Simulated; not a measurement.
H on the 1x1 (100) surface of LaB6 (cut with top plane La), one in a 1x1 cell, energies for each (17.3 Å²). Energies are against ½ H2(g), without zero-point or thermal terms; each row is named by its start.

Method: PBE (plane waves to 420 eV, PAW).

Question: Which site binds most strongly?
(A) top La
(B) top B
(C) hollow B-B-La-La
(D) bridge B-La (span 2.9 Å)

Answer: B, top B. Adsorption energies: top B -0.38 eV; hollow B-B-La-La 0.19 eV; bridge B-La (span 2.9 Å) 0.78 eV; top La 0.82 eV.
